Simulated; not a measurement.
Here is the system:

End structure of monolayer 1H WTe2 (a metastable form) under +2 % biaxial strain:

```
CELL_PARAMETERS angstrom
      3.62973     0.00000     0.00000
     -1.81486     3.14344     0.00000
      0.00000     0.00000    23.00000
ATOMIC_POSITIONS crystal
  W  0.33333 0.66667 0.50000
  Te 0.66667 0.33333 0.57766
  Te 0.66667 0.33333 0.42234
```

Model: 3-atom slab, 12x12x1 mesh, Fermi-Dirac 0.025 eV, dipole correction, all atoms relaxed; held to the start's symmetry, so lower structures may exist; no spin, no spin-orbit, no U.

Problem. Estimate the gap of the slab on its k-mesh that PBE returns for this input.

Solution. 0.87 eV

Problem. What highest filled level below the top vacuum level does PBE give?

Solution. 4.77 eV
